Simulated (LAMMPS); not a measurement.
One set-up with several potentials: Cu (fcc), a cell about 110 Å long along the (001) normal with half to two thirds of it melted and the whole then held at 1220 K and zero normal pressure.

Models:
- EAM-type AlCu.adp: classical MD, pair style adp, file AlCu.adp (LAMMPS); Apostol and Mishin, Phys Rev B 83, 054116 (2011)
- EAM-type CuNi.eam.alloy: classical MD, pair style eam/alloy, file CuNi.eam.alloy (LAMMPS); Onat and Durukanoglu, J Phys Cond Matt, 26, 035404 (2014)
- EAM-type CuZr_mm.eam.fs: classical MD, pair style eam/fs, file CuZr_mm.eam.fs (LAMMPS)
- EAM-type Cu_mishin1.eam.alloy: classical MD, pair style eam/alloy, file Cu_mishin1.eam.alloy (LAMMPS); Mishin, Phys Rev B, 63, 224106 (2001)
- EAM-type Cu_zhou.eam.alloy: classical MD, pair style eam/alloy, file Cu_zhou.eam.alloy (LAMMPS); Zhou et al, Acta Mater, 49, 4005 (2001)
- EAM-type smf7: classical MD, pair style eam, the elements' _smf7.eam files (smf7) (LAMMPS); Foiles, Phys Rev B 32, 7685 (1985)
- EAM-type universal-3 set of Foiles, Baskes and Daw: classical MD, pair style eam, the elements' _u3.eam files (universal-3 set of Foiles, Baskes and Daw) (LAMMPS); Foiles et al, Phys Rev B, 33, 7983 (1986)
- MEAM AlSiMgCuFe.meam: classical MD, pair style meam, file AlSiMgCuFe.meam (LAMMPS); Jelinek, Groh, Horstemeyer, Houze, Kim, Wagner, Moitra and Baskes, Phys Rev B, 85, 245102 (2012)
- MEAM library.meam-Cu: classical MD, pair style meam, file library.meam (library.meam-Cu) (LAMMPS); Baskes, Phys Rev B, 46, 2727-2742 (1992)

```
potential                                                     speed               direction  rough cost (ms per atom and simulated ps)
--------------------------------------------------  ---------------  ----------------------  -----------------------------------------
EAM-type AlCu.adp                                        48 ± 2 m/s       the crystal grows                                     1 to 3
EAM-type CuNi.eam.alloy                                  32 ± 2 m/s       the crystal grows                                     1 to 3
EAM-type CuZr_mm.eam.fs                                  61 ± 2 m/s       the crystal grows                                     1 to 3
EAM-type Cu_mishin1.eam.alloy                            43 ± 2 m/s       the crystal grows                                   0.3 to 1
EAM-type Cu_zhou.eam.alloy                              -34 ± 3 m/s  the crystal melts back                                    3 to 10
EAM-type smf7                                            18 ± 1 m/s       the crystal grows                                   0.3 to 1
EAM-type universal-3 set of Foiles, Baskes and Daw       30 ± 3 m/s       the crystal grows                                   0.3 to 1
MEAM AlSiMgCuFe.meam                                -18.6 ± 0.8 m/s  the crystal melts back                                    3 to 10
MEAM library.meam-Cu                                 31.5 ± 0.6 m/s       the crystal grows                                    3 to 10
```

Costs are rough: whole-run CPU time with set-up and analysis, from shared machines, in bands a factor of about three wide.

Caution: the potential MEAM library.meam-Cu is a first-neighbour MEAM set with a 4 Å cutoff, used here without a parameter file and away from the static properties it was fitted to.

Errors shown are sampling errors alone.
